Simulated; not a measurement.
C on the 1x1 (0001) surface of corundum (cut with top plane Al), one in a 1x1 cell, started at the site 'bridge O-O (span 2.6 Å)'

Host crystal: corundum, with a band gap (PBE, scalar-relativistic without spin-orbit coupling).

Method: PBE (plane waves to 420 eV, PAW).

Model: 21-atom slab, 6.7 Å thick at the start under the adsorbate (thin: gaps and levels are the slab's own), 6x6x1 mesh, Fermi-Dirac 0.01 eV, dipole correction, 9 atoms held, the rest relaxed; no symmetry held; spin-polarised, no spin-orbit, no U, no dispersion correction. The starting moment vanished. At the end it is bonded to Al + O. In PBE it is, or lies within 0.03 eV of, the lowest of the starts that converged.

The energy of the end state, in which the adsorbate paired with a surface O atom, against an atom of graphite is 5.15 eV and the gap of the slab on its k-mesh is 0.65 eV. The highest filled level below the top vacuum level is 4.64 eV, the change of the step from the bottom to the top vacuum level, against the clean slab is 0.69 eV and the energy released by relaxation is 4.59 eV. The height of the binding atom over the mean of the host atoms within 0.3 Å of the top one is 0.300 Å and the magnetic moment of the cell comes out as 0.00 μB. The largest move of a host atom is 1.10 Å and the caution comes out as the clean host was not checked against rearrangement in a larger or rattled cell. The caution is the host itself rearranges in this cell, so the energy holds part of a reconstruction. The note comes out as in the relaxation the adsorbate left its starting site by 1.4 Å and the cost comes out as around 50 core-minutes (rough).

A negative adsorption energy means that the adsorbate is more stable on the surface than in its reference.
